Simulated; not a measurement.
Band offset of MgSe/CdS (001) on CdS by the potential line-up, from a (001) superlattice of 6 double layers of MgSe and 6 of CdS (both in the zinc blende type), in-plane lattice that of CdS; the first cation plane of CdS is replaced by that of MgSe, so both interfaces are alike; the cell holds Mg7Se6S6Cd5 (MgSe and CdS held in this type, which need not be the stable form). Offsets are the edge of CdS less that of MgSe.

Values marked by level come from PBE (plane waves to 420 eV, PAW); HSE06 (plane waves to 420 eV, PAW). Geometries and values that name no level are of the first. Scalar-relativistic, without spin–orbit coupling; PBE gaps are too small against experiment. Its k-point mesh 6×6×1, Fermi–Dirac width 0.01 eV. HSE06 ran on meshes of its own (5×5×3, 5×5×4); its edges and gaps are taken over the mesh and over extra points off it, mostly where PBE has its edges.

| quantity (eV) | MgSe | CdS |
|---|---|---|
| valence edge over the bulk's mean potential (HSE06) | -0.333 | 0.264 |
| conduction edge over the same (HSE06) | 3.182 | 2.308 |

In the superlattice the mean electrostatic potential energy in CdS lies -0.373 eV against that in MgSe (PBE).

### Question
Work out the offsets and the type of alignment.

### Answer
Valence: 0.264 − (-0.333) + (-0.373) = +0.224 eV. Conduction: 2.308 − (3.182) + (-0.373) = -1.247 eV. The junction is type I (straddling).
